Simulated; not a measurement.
# MgTe under a change: biaxial strain −0.50 %, plane normal [001], relaxed out of plane

Start from MgTe in the zinc blende structure (space group F-43m, No. 216; a = 6.439 Å). Axes: x, y, z lie along the cube axes.

The change: compressive biaxial strain of 0.50 % in the plane normal to [001], as in epitaxy on a mismatched substrate; the out-of-plane cell vector and the atoms relax.

Level of theory: DFT with PBEsol, PAW potentials and a 420 eV plane-wave cutoff, scalar-relativistic without spin-orbit coupling. Γ-centred 9×9×9 mesh, Fermi–Dirac width 0.05 eV.

- Volume per atom = 33.26 Å³ (base 33.38 Å³)
- Space group = I-4m2 (No. 119) (base F-43m (No. 216))
- Shortest interatomic distance = 2.785 Å (base 2.788 Å)
- Energy relative to the base (free energy F) = +0.2 meV/atom
- Pressure (mean of the normal stresses, compression positive) = 0.11 GPa (base -0.01 GPa)
- Band gap = 2.35 eV (base 2.35 eV)
- Gap character = direct at Γ (base direct at Γ)
- Electron mass = 0.16 mₑ (at Γ) (base 0.16 mₑ (at Γ))
- Valence-band top at Γ (three highest levels, from the VBM) = 0.00, 0.00, -0.03 eV (base 0.00, 0.00, 0.00 eV)
- Valley order (the lowest conduction-band minima on the path, energy above the VBM, named in the base's zone) = Γ 2.35 eV; X along [010] 2.69 eV; X along [001] 2.72 eV; L along [111] 3.17 eV (base Γ 2.35 eV; X along ⟨100⟩ 2.71 eV; L along ⟨111⟩ 3.18 eV)
- Out-of-plane strain = +0.67 %
- Mean in-plane stress (compression positive) = +0.2 GPa

Final structure (turned so that z lies along the plane normal):

```
MgTe
1.0
    4.53050     0.00000     0.00000
    0.00000     4.53050     0.00000
    2.26525    -2.26525     3.24110
Mg Te
1 1
Direct
  0.00000   0.00000   0.00000
  0.75000   0.75000   0.50000
```

Spin-orbit coupling, missing from the scalar runs, can matter with Te. Effective masses come from finite differences of ±0.01 Å⁻¹. No phonon test of stability was made. k-point labels follow each cell's own Brillouin zone.
